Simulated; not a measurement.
The parent structure is Pb in the fcc (Cu type) structure (space group Fm-3m, No. 225; relaxed with 0.1 eV smearing).

```
CELL_PARAMETERS angstrom
      0.00000     2.52000     2.52000
      2.52000     0.00000     2.52000
      2.52000     2.52000     0.00000
ATOMIC_POSITIONS crystal
  Pb 0.00000 0.00000 0.00000
```

Cartesian axes are those of the cell as printed.

All numbers come from PBE (PAW; 420 eV plane waves; spin-orbit coupling left out).

Before the change:

- Volume per atom: 32.01 Å³

It is then changed as follows: tensile biaxial strain of 0.50 % in the plane normal to [001], as in epitaxy on a mismatched substrate; the out-of-plane cell vector and the atoms relax.

### Question
What does the calculation give for the in-plane stress, volume per atom and energy relative to the base after the change?

### Answer
The mean in-plane stress (compression positive) is -0.1 GPa; the volume per atom grows by 0.08 Å³ (32.01 Å³ → 32.09 Å³); the energy is nearly the same.

Stability against distortions was not tested.
